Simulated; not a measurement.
The starting structures come from a database of crystals and need not be the phases stable at ambient conditions.

By PBEsol, the system below comes out a metal.

Number of open channels a spin (the run has no spin polarisation) at the Fermi level over the two-dimensional zone of Ni₃Sn (Pm-3m, Cu3Au type, 4 atoms a cell, 12.6 Å³ an atom, -2 GPa at this level), current along the normal of (111), in fractions of the in-plane reciprocal vectors; no spin-orbit coupling.

All values below come from PBEsol (plane waves, PAW).

```
|000000000000000000000000|
|000000000000000000000000|
|000000000000000000000000|
|000000000000000000000000|
|000000000000000000000000|
|000000000000000000000000|
|000000055555500000000000|
|000000055555550000000000|
|000000055555555000000000|
|000000055555555500000000|
|000000055555555550000000|
|000000055555955555000000|
|000000005555555555000000|
|000000000555555555000000|
|000000000055555555000000|
|000000000005555555000000|
|000000000000555555000000|
|000000000000000000000000|
|000000000000000000000000|
|000000000000000000000000|
|000000000000000000000000|
|000000000000000000000000|
|000000000000000000000000|
|000000000000000000000000|
```
Scale: ten equal steps from 0 (start of '0') to 4 (end of '9'), in the order '0123456789'; x runs from -0.500 to 0.458, y from -0.500 (bottom) to 0.458 (top).

### Question
The cell's area is 23.58 Å². Estimate the mean number of channels and the conductance per area of one spin.

### Answer
Mean 0.32 channels, 84 % of the zone closed; G/A = 3.874 × 10⁻⁵ S × 0.32 / 23.58 Å² = 0.053 × 10¹⁵ S/m².
